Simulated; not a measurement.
Data:

```yaml
crystal:
  lattice:
    - [5.78009, 0.00000, 0.00000]
    - [0.00000, 5.78009, 0.00000]
    - [2.89004, -2.89004, 5.57697]
  atoms:
    - { symbol: Se, position: [0.12071, 0.86306, 0.27597] }
    - { symbol: Se, position: [0.86306, 0.60332, 0.72403] }
    - { symbol: Se, position: [0.60332, 0.41291, 0.27597] }
    - { symbol: Se, position: [0.41291, 0.12071, 0.72403] }
    - { symbol: Ga, position: [0.25000, 0.25000, 0.50000] }
    - { symbol: Ga, position: [0.50000, 0.50000, 0.00000] }
    - { symbol: Cd, position: [0.00000, 0.00000, 0.00000] }
```

No spin polarisation.

Level of theory: PBE (PAW, no spin-orbit coupling). Γ-centred 8×8×8 mesh, Fermi–Dirac width 0.05 eV.

### Question
Predict the valence-band top at Γ, band gap, space group and gap character.

### Answer
The valence-band top at Γ (three highest levels, from the VBM) is 0.00, 0.00, -0.15 eV, the band gap comes out as 1.34 eV and the space group is I-4 (No. 82). The gap character is direct at Γ.

The cells carry an imposed strain or load. Stability against distortions was not tested. The cell was made from CdGa$_{2}$Se$_{4}$ (space group I-4, No. 82) by this change: biaxial strain −1.50 %, plane normal [001], relaxed out of plane.
